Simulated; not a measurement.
**How far PBE and r2SCAN part for AgBr, uniaxial strain ε_yy = +1.39 %**

Base system: AgBr in the rock salt structure (space group Fm-3m, No. 225; a = 5.8409 Å). Axes: x, y, z lie along the cube axes.

(Cell as relaxed with PBE.)

Levels (PAW): PBE (420 eV, no spin-orbit coupling); r2SCAN (500 eV, scalar-relativistic without spin-orbit coupling).

Each level relaxes its own structure.

```tsv
base	PBE	r2SCAN
volume per atom	24.91 Å³	24.20 Å³
lattice parameter a	5.841 Å	5.785 Å
band gap	0.69 eV	1.29 eV
```

One thing is altered: uniaxial strain ε_yy = +1.39 %, all other strain components held at zero, atoms relaxed at fixed cell.

```csv
quantity,PBE,r2SCAN
"valley order (the lowest conduction-band minima on the path, energy above the VBM, named in the base's zone)",Γ 0.66 eV; X along [100] 1.69 eV; X along [010] 1.70 eV,Γ 1.25 eV; X along [100] 2.22 eV; X along [010] 2.24 eV
electron mass,0.19 mₑ (at Γ),0.22 mₑ (at Γ)
energy relative to the base (free energy F),+0.7 meV/atom,+0.9 meV/atom
"pressure (mean of the normal stresses, compression positive)",-0.50 GPa,-0.59 GPa
```

Both order the valleys alike; PBE's pressure lies 0.09 GPa above r2SCAN's. Neither level is exact; r2SCAN is the comparison here, not a measurement.

Effective masses come from finite differences of ±0.01 Å⁻¹. Stability against distortions was not tested.
